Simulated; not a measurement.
Start from SiC in the wurtzite structure (space group P6_3mc, No. 186; a = 3.075 Å, c = 5.049 Å). Axes: x lies along a and z along c of the hexagonal cell.

Calculations: r2SCAN/PAW, scalar-relativistic without spin-orbit coupling, earlier PAW set.

Before the change:

```
Quantity                                    Value
---------------------  --------------------------
Gap character                     indirect, Γ → K
Band gap                                  2.65 eV
Valence-band top at Γ        0.00, 0.00, -0.11 eV
Smallest direct gap                       4.48 eV
Electron mass          0.26, 0.43, 0.43 mₑ (at K)
```

The change: compressive biaxial strain of 4.54 % in the plane normal to [001], as in epitaxy on a mismatched substrate; the out-of-plane cell vector and the atoms relax.

**Question.** How does this affect the gap character, band gap, valence-band top at Γ, smallest direct gap and electron mass?

**Answer.** The gap character stays indirect, Γ → K; the band gap shrinks by 0.66 eV, from 2.65 eV to 1.99 eV; the valence-band top at Γ (three highest levels, from the VBM) becomes 0.00, 0.00, -0.83 eV (base: 0.00, 0.00, -0.11 eV); the smallest direct gap goes up by 0.54 eV (4.48 eV → 5.02 eV); the electron mass (principal values) becomes 0.26, 0.41, 0.41 mₑ (at K) (base: 0.26, 0.43, 0.43 mₑ (at K)).

Masses are band curvatures over ±0.01 Å⁻¹ around the edge. Stability against distortions was not tested.
